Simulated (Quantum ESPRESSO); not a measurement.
A user runs Quantum ESPRESSO on SiO2 (Cmcm, 36 atoms in the cell) and asks whether the run is sound. The aim is a self-consistent single point with DFT, LDA (PZ), plane waves, GBRV 1.5 ultrasoft (LDA) pseudopotentials.

The input file:

```fortran
&control
    calculation = 'scf'
    prefix = 'pwscf'
    outdir = './work'
    pseudo_dir = './'
    tprnfor = .true.
    tstress = .true.
/
&system
    ibrav = 0
    nat = 35
    ntyp = 2
    ecutwfc = 40
    ecutrho = 200
    occupations = 'fixed'
    nbnd = 104
/
&electrons
    conv_thr = 1.0d-10
    mixing_beta = 0.7
/
ATOMIC_SPECIES
Si    28.0850  si_lda_v1.uspp.F.UPF
O     15.9990  o_lda_v1.2.uspp.F.UPF
ATOMIC_POSITIONS bohr
Si    4.944562891   -6.448372214    1.745472411
Si    4.944562891    6.448372214   30.686196313
Si    4.944562891    6.448372214   17.961306772
Si    4.944562891   -6.448372214   14.470361951
Si    4.944562891  -11.408044509    5.112528258
Si    4.944562891   11.408044509   27.319140466
Si    4.944562891   11.408044509   21.328362619
Si    4.944562891  -11.408044509   11.103306104
Si    4.944562891   -0.764704838    2.945768470
Si    4.944562891    0.764704838   29.485900253
Si    4.944562891    0.764704838   19.161602832
Si    4.944562891   -0.764704838   13.270065892
O     4.944562891   -8.677031825    3.792235024
O     4.944562891    8.677031825   28.639433700
O     4.944562891    8.677031825   20.008069386
O     4.944562891   -8.677031825   12.423599338
O     2.472281446    6.651920996    0.000000000
O     2.472281446    6.651920996   16.215834362
O     2.472281446   -6.651920996    0.000000000
O     2.472281446   -6.651920996   16.215834362
O     4.944562891   -3.793457506    3.228572621
O     4.944562891    3.793457506   29.203096102
O     4.944562891    3.793457506   19.444406983
O     4.944562891   -3.793457506   12.987261740
O     7.417932141    0.341642662    4.293952939
O     2.471193642   -0.341642662   28.137715784
O     2.471193642   -0.341642662   20.509787301
O     7.417932141    0.341642662   11.921881423
O     7.417932141   -0.341642662   28.137715784
O     2.471193642    0.341642662    4.293952939
O     2.471193642    0.341642662   11.921881423
O     7.417932141   -0.341642662   20.509787301
O     4.944562891  -11.006268481    8.107917181
O     4.944562891   11.006268481   24.323751543
O     4.944562891    0.000000000    0.000000000
O     4.944562891    0.000000000   16.215834362
K_POINTS automatic
3 3 1  0 0 0
CELL_PARAMETERS angstrom
   2.616550000    -7.040090000     0.000000000
   2.616550000     7.040090000     0.000000000
   0.000000000     0.000000000    17.162100000
```

Log, with long lists cut:

```
     Message from routine setup:
     using ibrav=0 with symmetry is DISCOURAGED, use correct ibrav instead
     G-vector sticks info
     --------------------
     sticks:   dense  smooth     PW     G-vecs:    dense   smooth      PW
   [... lines left out ...]
         6        Si     tau(   6) = (   0.3483807   0.8037803   1.9248336  )
   [... 24 lines left out ...]
        31        O      tau(  31) = (   0.1741137   0.0240712   0.8399839  )
        32        O      tau(  32) = (   0.5226477  -0.0240712   1.4450648  )
        33        O      tau(  33) = (   0.3483807  -0.7754722   0.5712622  )
        34        O      tau(  34) = (   0.3483807   0.7754722   1.7137865  )
        35        O      tau(  35) = (   0.3483807   0.0000000   0.0000000  )

     number of k points=     4
                       cart. coord. in units 2pi/alat
        k(    1) = (   0.0000000   0.0000000   0.0000000), wk =   0.2222222
        k(    2) = (   0.4784039   0.1778056   0.0000000), wk =   0.8888889
        k(    3) = (   0.9568077   0.0000000   0.0000000), wk =   0.4444444
        k(    4) = (  -0.0000000  -0.3556113   0.0000000), wk =   0.4444444

     Dense  grid:   203813 G-vectors     FFT dimensions: (  64,  64, 150)

     Smooth grid:   145857 G-vectors     FFT dimensions: (  60,  60, 135)

     Initial potential from superposition of free atoms

     starting charge     185.9927, renormalised to     186.0000
     Self-consistent Calculation

     iteration #  1     ecut=    40.00 Ry     beta= 0.70

     total energy              =    -857.54498743 Ry
     estimated scf accuracy    <       9.77275790 Ry

     iteration #  2     ecut=    40.00 Ry     beta= 0.70

     negative rho (up, down):  1.031E-08 0.000E+00

     total energy              =    -860.77835637 Ry
     estimated scf accuracy    <       6.70859594 Ry

     iteration #  3     ecut=    40.00 Ry     beta= 0.70

     negative rho (up, down):  1.006E-06 0.000E+00

     total energy              =    -861.78974178 Ry
     estimated scf accuracy    <       0.11648822 Ry

   [... 9 blocks of this kind left out ...]

     iteration # 13     ecut=    40.00 Ry     beta= 0.70

     negative rho (up, down):  6.760E-06 0.000E+00

     total energy              =    -861.84208108 Ry
     estimated scf accuracy    <          4.8E-10 Ry

     iteration # 14     ecut=    40.00 Ry     beta= 0.70

     negative rho (up, down):  6.760E-06 0.000E+00
     End of self-consistent calculation

     highest occupied, lowest unoccupied level (ev):     1.3444    4.6320

!    total energy              =    -861.84208108 Ry
     estimated scf accuracy    <          2.2E-11 Ry

     convergence has been achieved in  14 iterations

     negative rho (up, down):  6.760E-06 0.000E+00

     Forces acting on atoms (cartesian axes, Ry/au):

     atom    1 type  1   force =     0.00000000    0.00069577   -0.00183962
     atom    2 type  1   force =     0.00000000   -0.00069577    0.00183962
     atom    3 type  1   force =     0.00000000    0.00333842   -0.00737606
     atom    4 type  1   force =     0.00000000   -0.00333842    0.00737606
     atom    5 type  1   force =     0.00000000    0.00014232   -0.00245355
   [... lines left out ...]
     Total force =     0.141032     Total SCF correction =     0.000010
   [... lines left out ...]

     negative rho (up, down):  6.760E-06 0.000E+00
          total   stress  (Ry/bohr**3)                   (kbar)     P=      -11.43
  -0.00003279  -0.00000000   0.00000000           -4.82       -0.00        0.00
   0.00000000  -0.00005210  -0.00003410            0.00       -7.66       -5.02
   0.00000000  -0.00003410  -0.00014812            0.00       -5.02      -21.79

   JOB DONE.
```

Task: Is this run sound? If not, what is wrong?

Result: The run is not sound. The fault is an atom count that does not match the list of atoms. The program trusts the stated count: too many runs off the end of the list, too few drops the atoms at the end of the list, here one O, with only a warning in the log. To fix it, make the count match the list. The run converged in 14 iterations without an error; against the sound input the pressure goes from -0.92 to -1.14 GPa, the largest force goes from 0.089 to 2.515 eV/Å and the gap on the mesh goes from 5.422 to 3.288 eV. The full log also holds: “Warning: card O     4.944562891    0.000000000   16.215834362 ignored”.

An input that runs soundly differs in these lines (not the only fix; some lines may just follow from the change or write a value another way):
```diff
-    nat = 35
+    nat = 36
```

With that input, the run converged in 14 iterations: free energy E − TS -12169.7910 eV; top of the valence band (on the code's own zero) -0.48 eV; gap on the k-point mesh 5.42 eV; pressure -0.92 GPa; largest force (vector length) 0.089 eV/Å (DFT, LDA (PZ), plane waves, GBRV 1.5 ultrasoft (LDA) pseudopotentials).

On the sound input: the starting cell comes from a database of computed structures (which also holds hypothetical and non-ambient phases and stackings), without a prior relaxation at this level.
